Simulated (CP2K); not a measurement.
Input and output of a self-consistent single point for Sc (P1, 4 atoms in the cell) (CP2K).

Computed with PBE, GPW, DZVP-MOLOPT-SR-GTH basis, GTH-PBE potentials (GTH_POTENTIALS) run with CP2K 2026.2.

The change in words: atoms moved at random. Reference geometry:
```xyz
4
Lattice="3.2190 0.0000 0.0000 -1.6095 2.7877 0.0000 0.0000 0.0000 10.3572" Properties=species:S:1:pos:R:3 pbc="T T T"
Sc     0.0000     0.0000     0.0000
Sc     0.0000     0.0000     5.1786
Sc     0.0000     1.8585     2.5893
Sc     1.6095     0.9292     7.7679
```

Reference input (self-consistent single point, DFT PBE, GPW, DZVP-MOLOPT-SR-GTH basis, GTH-PBE potentials (GTH_POTENTIALS)): CUTOFF = 600 Ry; REL_CUTOFF = 60 Ry; SMEAR/METHOD = FERMI_DIRAC; ELECTRONIC_TEMPERATURE = 580.23 K; KPOINTS/SCHEME = MONKHORST-PACK 8 8 3; GAMMA_CENTERED = T; XC_FUNCTIONAL = PBE; Sc/BASIS_SET = DZVP-MOLOPT-SR-GTH-q11; Sc/POTENTIAL = GTH-PBE-q11; METHOD = GPW; EPS_DEFAULT = 1e-10; NGRIDS = 5. This run's input differs from it in these lines:

```diff
@@ -69,6 +69,6 @@
     &COORD
-      Sc       0.00000000     0.00000000     0.00000000
-      Sc       0.00000000     0.00000000     5.17858350
-      Sc      -0.00000128     1.85849360     2.58929175
-      Sc       1.60950428     0.92924540     7.76787525
+      Sc       0.05147994     0.00723418     0.04951762
+      Sc      -0.05258083     0.05429679     5.16756347
+      Sc      -0.02633436     1.80227884     2.54310914
+      Sc       1.63693825     0.92392919     7.77554991
     &END COORD
```

Output, abridged:

```
 SCF WAVEFUNCTION OPTIMIZATION

  Step     Update method      Time    Convergence         Total energy    Change
     1 NoMix/Diag. 0.20E+00      -     1.70632040      -187.9285490970 -1.88E+02
     2 Broy./Diag. 0.20E+00      -     0.06127949      -187.4252181101  5.03E-01
     3 Broy./Diag. 0.20E+00      -     0.03731476      -187.1980355398  2.27E-01
     4 Broy./Diag. 0.20E+00      -     0.01346361      -186.9292213316  2.69E-01
     5 Broy./Diag. 0.20E+00      -     0.00650645      -186.6205370934  3.09E-01
     6 Broy./Diag. 0.20E+00      -     0.00206372      -186.5966005139  2.39E-02
   [... 4 lines left out ...]
    11 Broy./Diag. 0.20E+00      -     0.00004397      -186.6764615627 -2.49E-05
    12 Broy./Diag. 0.20E+00      -     0.00000361      -186.6762474360  2.14E-04
    13 Broy./Diag. 0.20E+00      -     0.00000578      -186.6762943452 -4.69E-05
    14 Broy./Diag. 0.20E+00      -     0.00000080      -186.6763278411 -3.35E-05
  *** SCF run converged in    14 steps ***

  Overlap energy of the core charge distribution:               0.00000000000000
  Self energy of the core charge distribution:               -354.63345251573259
  Core Hamiltonian energy:                                     86.91541987386026
  Hartree energy:                                             105.70527085694121
  Exchange-correlation energy:                                -24.66135570480077
  Electronic entropic energy:                                  -0.00221035206974
  Fermi energy:                                                 0.30369070141897

  Total energy:                                              -186.67632784107857
  Total energy (extrapolated to T->0):                       -186.67522266504372

   [... lines left out ...]

 STRESS| Analytical stress tensor [bar]
 STRESS|                        x                   y                   z
 STRESS|      x        3.60461535864E+04  -1.76100025339E+03   1.20986390954E+02
 STRESS|      y       -1.76100025339E+03   3.89841582449E+04   3.85311907263E+02
 STRESS|      z        1.20986390954E+02   3.85311907263E+02   3.35813584257E+04
 STRESS| 1/3 Trace                                             3.62038900857E+04
```

The run converged in 14 iterations. Against the reference run the free energy goes up by 6.1 meV/atom, the pressure hardly changes (3.58 to 3.62 GPa) and the largest force goes from 0.000 to 0.332 eV/Å.

The starting cell was generated: these elements placed on a structure prototype, without a prior relaxation; it need not be a known phase or ordering of this composition. Its lattice was rescaled by a random factor within 2.5 % of one. For this run, on top of that: atoms moved at random. Values carry the incompleteness of an atom-centred basis. With a pressure of about 4 GPa the cell is away from its equilibrium volume at this level.

Cost on one core of a shared machine: roughly 70 s.
